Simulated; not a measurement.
Band offset of MgTe/CdTe (111) on MgTe by the potential line-up, from a (111) superlattice of 4 double layers of MgTe and 8 of CdTe (both in the zinc blende type), in-plane lattice that of MgTe; the cell holds Mg4Te12Cd8 (MgTe held in this type, which need not be the stable form). Offsets are the edge of CdTe less that of MgTe.

Methods: PBE (plane waves to 420 eV, PAW); HSE06 (plane waves to 420 eV, PAW). Geometries and values that name no level are of the first. Spin–orbit coupling is left out; with elements this heavy it can move edges by tenths of an eV. Its k-point mesh 6×6×1, Fermi–Dirac width 0.01 eV. HSE06 ran on meshes of its own (6×6×2); its edges and gaps are taken over the mesh and over extra points off it, mostly where PBE has its edges.

```csv
quantity (eV),MgTe,CdTe
valence edge over the bulk's mean potential (HSE06),-0.966,-0.479
conduction edge over the same (HSE06),2.202,0.947
```

In the superlattice the mean electrostatic potential energy in CdTe lies +0.229 eV against that in MgTe (PBE).

Q: Work out the offsets and the type of alignment.

A: Valence: -0.479 − (-0.966) + (+0.229) = +0.716 eV. Conduction: 0.947 − (2.202) + (+0.229) = -1.026 eV. The junction is type I (straddling).
